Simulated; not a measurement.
Defect: Si-vacancy pair (Si on one host Ti site, one Ti site vacant) in rock-salt TiN, neutral cell. The step: direct exchange of Si with the vacancy (Si-vacancy distance between ideal sites 3.00 Å throughout); the atom moves 2.79 Å along (0.00, 0.46, 0.46) of the unit cell; the moving atom starts with neighbours 2 N at 1.91, 2 N at 1.99, 2 N at 2.03 Å and ends with 2 N at 1.91, 2 N at 1.99, 2 N at 2.03 Å. DFT values are from the program (plane-wave PAW, 420 eV unless said) in a cell of 64 host sites, spin-restricted, static, with no finite-size correction. Forms of the defect that were not tried may lie lower. For the PBE band: the program found a first-order saddle point.

```csv
Level,Forward barrier (eV),Cost of the band or of the saddle's single point
"CHGNet universal potential (has no charge state), its own band",0.63,-
"PBE, a 2×2×2 k-point mesh shifted by half a step, band relaxed",0.97,roughly 2.5 core-hours
"PBE, a 4×4×4 k-point mesh shifted by half a step, same geometries",1.02,around 12 core-minutes (rough)
"r2SCAN at 500 eV, a 2×2×2 k-point mesh shifted by half a step, same geometries",[?],roughly 4 core-minutes
```

Problem. Some entries are withheld; supply them.

Solution. 
- r2SCAN at 500 eV, a 2×2×2 k-point mesh shifted by half a step, same geometries, Forward barrier (eV): 0.75

The program is a code for electronic structure.
